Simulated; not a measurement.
# What Al on a Mg site, symmetric start does to Mg

Base system: a 16-atom supercell of Mg in the hcp (Mg type) structure (space group P6_3/mmc, No. 194; a = 3.1862 Å, c = 5.2235 Å) at its relaxed geometry.

One thing is altered: one Mg atom is replaced by Al, atoms relaxed at fixed cell.

Level of theory: PBE, no spin-orbit coupling, earlier PAW set. Settings: 6×6×6 k-points, 0.05 eV Fermi–Dirac smearing.

The pressure goes from zero to -0.8 GPa and the energy gained by relaxation amounts to 0.03 eV. The largest displacement of a host atom from its site in the perfect cell is 0.04 Å and the mean distance from the defect site to its nearest host atoms decreases by 0.03 Å to 3.16 Å.

Final structure:

```
CELL_PARAMETERS angstrom
      6.37233     0.00000    -5.22349
     -3.18616     5.51860     0.00000
      6.37233     0.00000     5.22349
ATOMIC_POSITIONS crystal
  Al 0.70840 0.33340 0.45840
  Mg 0.70695 0.83195 0.45695
  Mg 0.95531 0.33299 0.70531
  Mg 0.95531 0.82762 0.70531
  Mg 0.20857 0.33357 0.95857
  Mg 0.20938 0.83438 0.95938
  Mg 0.46178 0.33490 0.21178
  Mg 0.46178 0.83866 0.21178
  Mg 0.03786 0.16796 0.29391
  Mg 0.03786 0.66382 0.29391
  Mg 0.29491 0.16793 0.54096
  Mg 0.29079 0.66656 0.54232
  Mg 0.54391 0.16796 0.78786
  Mg 0.54391 0.66382 0.78786
  Mg 0.79096 0.16793 0.04491
  Mg 0.79232 0.66656 0.04079
```

Cost of the whole job for the changed cell (relaxation, final SCF and bands): around 6 core-minutes (rough).

The cell is small, so the values are those of an ordered compound at a high defect concentration; dilute-limit values will differ. The defect started on the symmetric site and kept its symmetry, so it may sit on a saddle. The defect cell is not spin-polarised.
